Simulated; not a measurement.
V_B+O_N+O_N in bulk hexagonal BN (AA') (start: the B site; N 1.45 Å away; N 1.45 Å away; 128-site cell, 2×2×2 Γ-centred sampling). Level of theory: PBE-D3(BJ), PAW (plane waves to 420 eV). Total energies of the localised charge states, counted from that of charge 0, and their image corrections (point charge with alignment); the host's valence-band maximum lies at 4.807 eV on the cells' energy zero and its gap is 4.23 eV.

| charge | moment (μB) | E − E(first) (eV) | correction (eV) |
|---|---|---|---|
| 0 | 1.0 | 0.000 | 0.000 |
| −1 | not spin-polarised | 6.453 | 0.428 |

Derive the transition levels above the valence-band maximum and say which of them are thermodynamic.

A level is the Fermi energy at which two charges have equal formation energy: ε(q/q′) = [E(q′) + corr(q′) − E(q) − corr(q)] / (q − q′) − E_VBM.
ε(0/−1) = [(6.453 + 0.428) − (0.000 + 0.000)] / 1 − 4.807 = 2.07 eV
Thermodynamic levels at least 0.1 eV inside the gap: (0/−1) at 2.07 eV. They hold to tenths of an eV in this cell. Charges with a result: +1, 0, −1. Others weren't obtained, and one of them could lie lower, also by skipping a charge. Charge +1 has its level within 0.1 eV of a band edge or past it. The geometries come from one start. Flagged in the runs: a doubtful potential alignment, a strain field that reaches the edge of the cell.
